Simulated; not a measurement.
Start of a relaxation of hcp Ti (0 0 1) on beta Si3N4 (0 0 1), one N vacancy in the substrate at each interface (film strained to the substrate, started from cuts of the bulks and a machine-learned relaxation; slabs Si30N38 and Ti28, which can lie off the formulas), prepared with a machine-learned potential:

```
CELL_PARAMETERS angstrom
      7.66371     0.00000    -0.04470
      3.83185     6.63697    -0.05247
     -0.14947    -2.32705    23.89783
ATOMIC_POSITIONS crystal
  Si 0.13397 0.62291 0.09592
  Si 0.30452 0.81779 0.02971
  Si 0.18477 0.20006 0.09555
  Si 0.81235 0.34961 0.02713
  Si 0.77651 0.83816 0.02949
  Si 0.55793 0.25129 0.09546
  N  0.29265 0.35696 0.09396
  N  0.26778 0.75186 0.09790
  N  0.27597 0.06630 0.03012
  N  0.92359 0.33415 0.09705
  N  0.59114 0.31478 0.03058
  N  0.03015 0.62398 0.03106
  N  0.68593 0.99048 0.09809
  Si 0.12560 0.66339 0.21981
  Si 0.35713 0.82333 0.15724
  Si 0.16838 0.25108 0.21919
  Si 0.76989 0.45199 0.15684
  Si 0.72815 0.86566 0.15769
  Si 0.53761 0.29426 0.21946
  N  0.27726 0.40238 0.21837
  N  0.61902 0.71227 0.15312
  N  0.27489 0.77610 0.21877
  N  0.25163 0.08407 0.15794
  N  0.90643 0.39928 0.21802
  N  0.61424 0.34752 0.15804
  N  0.98846 0.71079 0.15878
  N  0.65143 0.03194 0.21912
  Si 0.10997 0.70853 0.34208
  Si 0.34219 0.86686 0.28010
  Si 0.15214 0.29522 0.34108
  Si 0.75493 0.49744 0.27960
  Si 0.71223 0.91088 0.28065
  Si 0.52270 0.33858 0.34140
  N  0.26149 0.44729 0.34231
  N  0.60325 0.75834 0.27894
  N  0.26053 0.81953 0.34153
  N  0.22914 0.12868 0.28000
  N  0.89077 0.44576 0.34055
  N  0.60550 0.38515 0.28008
  N  0.97397 0.76162 0.28095
  N  0.63595 0.07687 0.34189
  Si 0.09508 0.75316 0.46551
  Si 0.32664 0.91205 0.40240
  Si 0.13373 0.34181 0.46329
  Si 0.73769 0.54385 0.40141
  Si 0.69804 0.95586 0.40322
  Si 0.50576 0.38440 0.46365
  N  0.24489 0.49193 0.46678
  N  0.58699 0.80582 0.40374
  N  0.25191 0.85770 0.46427
  N  0.21077 0.17408 0.40238
  N  0.87290 0.49738 0.46241
  N  0.58910 0.43076 0.40226
  N  0.95989 0.80715 0.40394
  N  0.62089 0.12256 0.46455
  Si 0.09593 0.78274 0.59317
  Si 0.30928 0.95309 0.52652
  Si 0.11217 0.35225 0.58862
  Si 0.72543 0.59008 0.52464
  Si 0.68492 0.01386 0.52816
  Si 0.47826 0.45349 0.58834
  N  0.57233 0.85913 0.53388
  N  0.24616 0.91830 0.59266
  N  0.19190 0.21147 0.52191
  N  0.86311 0.52739 0.58163
  N  0.57450 0.47993 0.52272
  N  0.94599 0.85931 0.52684
  N  0.58816 0.18270 0.58778
  Ti 0.21412 0.48350 0.67040
  Ti 0.77412 0.56379 0.66057
  Ti 0.06012 0.13840 0.65509
  Ti 0.64140 0.26818 0.67089
  Ti 0.88435 0.87372 0.68340
  Ti 0.48039 0.01075 0.62817
  Ti 0.36084 0.74462 0.66737
  Ti 0.99037 0.63914 0.76982
  Ti 0.55876 0.81978 0.75839
  Ti 0.83794 0.37345 0.75773
  Ti 0.41003 0.53510 0.76578
  Ti 0.67068 0.11107 0.77632
  Ti 0.28704 0.20702 0.74252
  Ti 0.11636 0.94803 0.76000
  Ti 0.23711 0.49799 0.86804
  Ti 0.76536 0.71249 0.86490
  Ti 0.08503 0.24333 0.85038
  Ti 0.68667 0.37274 0.86547
  Ti 0.94804 0.94128 0.86079
  Ti 0.46370 0.13125 0.87843
  Ti 0.35723 0.79570 0.86516
  Ti 0.09085 0.74315 0.96158
  Ti 0.50680 0.88561 0.96209
  Ti 0.90028 0.52218 0.95692
  Ti 0.51429 0.51123 0.96139
  Ti 0.72629 0.09659 0.96129
  Ti 0.30044 0.32439 0.99939
  Ti 0.09661 0.10392 0.95682
```

The numbers are results of PBE (plane waves to 420 eV, PAW), not measurements. No spin–orbit coupling; the runs are not spin-polarised. Its k-point mesh 4×4×1, Fermi–Dirac width 0.05 eV.

Held fixed: cell quantities a, b, gamma; free forces relaxed under 0.04 eV/Å.

Task: What does it relax into, and how much energy is released?

Result: The energy falls by 2.449 eV, and the end has space group P1.

```
CELL_PARAMETERS angstrom
      7.66291    -0.00019    -0.11914
      3.83173     6.63694    -0.06399
     -0.38244    -2.23525    23.74162
ATOMIC_POSITIONS crystal
  Si 0.11089 0.62328 0.09446
  Si 0.26442 0.81654 0.02837
  Si 0.17043 0.19908 0.09403
  Si 0.80864 0.32720 0.02864
  Si 0.75279 0.86898 0.02890
  Si 0.53383 0.25883 0.09420
  N  0.27172 0.35874 0.08907
  N  0.23835 0.75748 0.09665
  N  0.26116 0.05370 0.02964
  N  0.90890 0.32819 0.09642
  N  0.57616 0.32379 0.03000
  N  0.99206 0.64078 0.02997
  N  0.66711 0.99842 0.09673
  Si 0.10721 0.66294 0.21848
  Si 0.33880 0.82198 0.15562
  Si 0.15916 0.24645 0.21757
  Si 0.75527 0.45270 0.15540
  Si 0.70848 0.86926 0.15586
  Si 0.52335 0.29844 0.21776
  N  0.26323 0.40241 0.21761
  N  0.60122 0.71312 0.15089
  N  0.25845 0.77436 0.21765
  N  0.24588 0.08160 0.15644
  N  0.89629 0.39761 0.21710
  N  0.58895 0.35995 0.15644
  N  0.96776 0.70353 0.15703
  N  0.63581 0.03539 0.21766
  Si 0.09903 0.70644 0.34247
  Si 0.33121 0.86133 0.27949
  Si 0.15002 0.28850 0.34031
  Si 0.74886 0.49621 0.27887
  Si 0.69757 0.91387 0.27969
  Si 0.51531 0.34067 0.34062
  N  0.25454 0.44492 0.34131
  N  0.59245 0.75719 0.27839
  N  0.25407 0.81300 0.34161
  N  0.22378 0.12298 0.27904
  N  0.88815 0.44352 0.34044
  N  0.59434 0.38901 0.27904
  N  0.95934 0.75970 0.28042
  N  0.62497 0.07865 0.34134
  Si 0.09325 0.75354 0.46770
  Si 0.32479 0.90423 0.40340
  Si 0.13983 0.33129 0.46259
  Si 0.73947 0.53934 0.40216
  Si 0.69145 0.95679 0.40359
  Si 0.50487 0.38463 0.46324
  N  0.24309 0.49016 0.46643
  N  0.58564 0.80122 0.40388
  N  0.25311 0.85350 0.46585
  N  0.21452 0.16558 0.40144
  N  0.87731 0.48410 0.46348
  N  0.58452 0.43239 0.40163
  N  0.95346 0.80457 0.40488
  N  0.61867 0.12215 0.46481
  Si 0.04386 0.86262 0.60039
  Si 0.32430 0.94467 0.52819
  Si 0.15884 0.36411 0.58277
  Si 0.73350 0.57656 0.52662
  Si 0.68706 0.00404 0.52799
  Si 0.46072 0.44120 0.58285
  N  0.58663 0.84384 0.53456
  N  0.24551 0.91352 0.59235
  N  0.22342 0.19892 0.52107
  N  0.89492 0.49867 0.58133
  N  0.56253 0.48765 0.52379
  N  0.94889 0.85718 0.52999
  N  0.60340 0.17638 0.58761
  Ti 0.24811 0.49401 0.67273
  Ti 0.83914 0.58222 0.66108
  Ti 0.12162 0.14830 0.66017
  Ti 0.70824 0.26601 0.66301
  Ti 0.93722 0.88315 0.69795
  Ti 0.55940 0.01109 0.64951
  Ti 0.41145 0.73233 0.66391
  Ti 0.03392 0.62282 0.77718
  Ti 0.60458 0.81296 0.75845
  Ti 0.86568 0.36551 0.75925
  Ti 0.43963 0.55325 0.76395
  Ti 0.66488 0.14217 0.77247
  Ti 0.30422 0.22143 0.75494
  Ti 0.17258 0.96480 0.76220
  Ti 0.29680 0.46679 0.87145
  Ti 0.76986 0.70310 0.86599
  Ti 0.08532 0.28182 0.86541
  Ti 0.70147 0.37527 0.86573
  Ti 0.95105 0.95082 0.85066
  Ti 0.47645 0.07963 0.86628
  Ti 0.35804 0.78485 0.86748
  Ti 0.05013 0.74660 0.95384
  Ti 0.49510 0.88768 0.96385
  Ti 0.86009 0.52564 0.96349
  Ti 0.49645 0.53029 0.96439
  Ti 0.70482 0.11169 0.95379
  Ti 0.27942 0.32184 0.99184
  Ti 0.07660 0.08410 0.95410
```
